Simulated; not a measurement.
## O on the unreconstructed (0001) surface of MoP (top plane Mo), one in a 1x1 cell, started at the site 'hollow Mo-Mo-Mo'

Method: PBE (plane waves to 420 eV, PAW).

Set-up: 8 atoms, 9.4 Å thick at the start under the adsorbate (thin: gaps and levels are the slab's own); mesh 10x10x1; 0.1 eV smearing; dipole correction on; 3 atoms held, the rest relaxed; start symmetry kept, larger cells not searched; no spin, no spin-orbit, no U, no dispersion correction.

```
Property                                                                                          Value
--------------------------------------------------------------  ---------------------------------------
adsorption energy against ½ O2(g)                                                              -3.48 eV
work function of the top face                                                                   5.69 eV
change of the work function                                                                     1.56 eV
shift of the top vacuum level against the same slab when clean                                  1.57 eV
energy released by relaxation                                                                   0.61 eV
height of the binding atom over the top host atoms                                              0.978 Å
nearest host atoms of the binding atom                          Mo at 2.11 Å, P at 3.23 Å, Mo at 4.61 Å
host atoms bonded to the adsorbate at the end                                                        Mo
largest move of a host atom                                                                      0.14 Å
cost                                                                       very roughly 50 core-seconds
```

Negative values mean binding.
